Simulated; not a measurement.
Start from Cu$_{3}$N (space group Pm-3m, No. 221).

```cif
data_Cu3N
_chemical_formula_sum 'N1 Cu3'
_space_group_name_H-M_alt 'P 1'
_space_group_IT_number 1
_cell_length_a 3.76491
_cell_length_b 3.76491
_cell_length_c 3.76491
_cell_angle_alpha 90.000
_cell_angle_beta 90.000
_cell_angle_gamma 90.000
loop_
_space_group_symop_operation_xyz
  'x, y, z'
loop_
_atom_site_label
_atom_site_type_symbol
_atom_site_fract_x
_atom_site_fract_y
_atom_site_fract_z
_atom_site_occupancy
N1 N 0.00000 0.00000 0.00000 1
Cu1 Cu 0.50000 0.00000 0.00000 1
Cu2 Cu 0.00000 0.00000 0.50000 1
Cu3 Cu 0.00000 0.50000 0.00000 1
```

The other end (x = 1) is Cu₃Sb in the anti-ReO3 type structure (space group Pm-3m, No. 221; a model cell, its experimental status unchecked): 28.70 Å³/atom, gap 0.97 eV; this end may not be an ambient phase.

Method: plane-wave PAW DFT at the PBEsol level (unnamed code 420 eV), without spin-orbit coupling.

It is then changed as follows: a fraction x = 0.5 of the N sites is given to Sb, ordered in a cell of 8 atoms (starting symmetry P4/mmm) and fully relaxed.

Starting cell:

```
CELL_PARAMETERS angstrom
     -4.38094     0.00000     0.00000
      0.00000    -4.38094     0.00000
      0.00000     0.00000     8.76187
ATOMIC_POSITIONS crystal
  Sb 0.00000 0.00000 0.00000
  N  0.00000 0.00000 0.50000
  Cu 0.50000 0.00000 0.00000
  Cu 0.50000 0.00000 0.50000
  Cu 0.00000 0.00000 0.25000
  Cu 0.00000 0.00000 0.75000
  Cu 0.00000 0.50000 0.00000
  Cu 0.00000 0.50000 0.50000
```

Q: Estimate the effect on the deviation of the volume from the linear.

A: The deviation of the volume from the linear (Vegard-type) interpolation amounts to +2.5 %.

Q: What happens to the mixing energy?

A: The mixing energy amounts to +0.36 eV/atom (to 0.01 eV only: unlike meshes or grids) (against an end that may be hypothetical).

These are small ordered cells, not random alloys; other orderings at the same x differ. With Sb present, leaving out spin-orbit coupling can change the band edges. Whether these cells are dynamically stable was not tested. The final runs are not spin-polarised. A zero or small gap of Cu6SbN and Cu3N can be the functional's error rather than a property of the material.
